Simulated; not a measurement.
Consider Li3Bi (space group Fm-3m, No. 225; a = 6.653 Å; a cell from a computed database, its experimental status unchecked).

The change: every lattice vector is stretched by 0.33 %; the atoms relax in the strained cell.

Levels (PAW): PBEsol (420 eV, no spin-orbit coupling); r2SCAN (500 eV, no SOC); HSE06 (420 eV, no spin-orbit coupling).

At the geometry relaxed with PBEsol, these levels gave the following band gaps, in shuffled order: (a) 0.77 eV, (b) 0.39 eV, (c) 0.81 eV.

Problem. Match each gap to its level.

Solution. (a) r2SCAN; (b) PBEsol; (c) HSE06.

Single points use the geometry relaxed with PBEsol. HSE06 gaps are upper bounds (no full band path). With Bi present, leaving out spin-orbit coupling can change the band edges. No phonon test of stability was made.
